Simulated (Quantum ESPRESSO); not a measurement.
# Converging the k-point mesh: ZnS (P3m1, 4 atoms in the cell)

```
CELL_PARAMETERS angstrom
      1.90045    -3.29168     0.00000
      1.90045     3.29168     0.00000
      0.00000     0.00000     6.22870
ATOMIC_POSITIONS crystal
  Zn 0.66667 0.33333 0.50803
  Zn 0.33333 0.66667 0.00000
  S  0.66667 0.33333 0.87500
  S  0.33333 0.66667 0.37500
```

Computed with PBEsol, GBRV 1.5 ultrasoft (PBESOL) pseudopotentials (plane waves; Quantum ESPRESSO).

Base settings: ecutwfc = 50 Ry; ecutrho = 250 Ry; occupations = smearing; smearing = fermi-dirac; degauss = 0.00147 Ry; potentials = {Zn: zn_pbesol_v1.uspp.F.UPF, S: s_pbesol_v1.4.uspp.F.UPF}; K_POINTS = automatic 3 3 2 0 0 0; conv_thr = 1e-10 Ry; mixing_beta = 0.7.

The second cell is the first with its lattice scaled by 0.98.

Only quantities that move along the ladder and can be compared are tabulated.

The count of work is k-points × plane waves × bands × iterations; it is no time. Core times come from one kind of shared machine, to one figure; runs under 30 s give none.

The starting cell has typed, rounded lattice constants, without a prior relaxation at this level. Its lattice was rescaled by up to half a per cent. One atom was moved a little off its site on purpose.

Steps (K_POINTS): automatic 2 2 1 0 0 0; automatic 3 3 2 0 0 0; automatic 4 4 3 0 0 0; automatic 6 6 3 0 0 0; automatic 7 7 4 0 0 0; automatic 9 9 5 0 0 0; automatic 11 11 6 0 0 0; automatic 13 13 7 0 0 0; automatic 16 16 9 0 0 0; automatic 18 18 10 0 0 0.

### Question
What is the coarsest K_POINTS that holds the free energy within 5 meV/atom of the last step, with all finer ones?

### Answer
automatic 6 6 3 0 0 0, at 0.051 of the last step's count of work and about 0.1 of the last step's time; the step before is off by 14 meV/atom.

### Question
What is the coarsest K_POINTS that holds the forces within 0.02 eV/Å of the last step, with all finer ones?

### Answer
automatic 4 4 3 0 0 0, at 0.030 of the last step's count of work and about 0.07 of the last step's time; the step before is off by 0.052 eV/Å.

### Question
What is the coarsest K_POINTS that holds the energy of the compressed cell less the first within 1 meV/atom of the last step, with all finer ones?

### Answer
automatic 6 6 3 0 0 0, at 0.051 of the last step's count of work and about 0.1 of the last step's time; the step before is off by 1.5 meV/atom.

| K_POINTS | free energy less the last step's (meV/atom) | energy of the compressed cell less the first (meV/atom) | pressure (GPa) | largest difference of a force vector from the last step's (eV/Å) | count of work / last | core time / last (rough) |
|---|---|---|---|---|---|---|
| automatic 2 2 1 0 0 0 | 264.44 | 24.96 | 0.61 | 0.130 | 0.0054 | – |
| automatic 3 3 2 0 0 0 | 59.36 | 16.51 | -0.53 | 0.052 | 0.018 | – |
| automatic 4 4 3 0 0 0 | 13.57 | 12.76 | -1.01 | 0.014 | 0.030 | 0.07 |
| automatic 6 6 3 0 0 0 | 1.39 | 11.41 | -1.19 | 0.001 | 0.051 | 0.1 |
| automatic 7 7 4 0 0 0 | 0.27 | 11.29 | -1.20 | 0.001 | 0.077 | 0.2 |
| automatic 9 9 5 0 0 0 | 0.03 | 11.25 | -1.21 | 0.000 | 0.15 | 0.3 |
| automatic 11 11 6 0 0 0 | 0.01 | 11.25 | -1.21 | 0.000 | 0.25 | 0.4 |
| automatic 13 13 7 0 0 0 | 0.00 | 11.25 | -1.21 | 0.000 | 0.38 | 0.6 |
| automatic 16 16 9 0 0 0 | 0.00 | 11.25 | -1.21 | 0.000 | 0.71 | 0.9 |
| automatic 18 18 10 0 0 0 | 0.00 | 11.26 | -1.21 | 0.000 | 1.0 | 1 |

The energy difference between the two cells stays within 1 meV/atom of the last step's from automatic 6 6 3 0 0 0 on, the total only from automatic 7 7 4 0 0 0 on: much of the error is common to both cells and cancels.
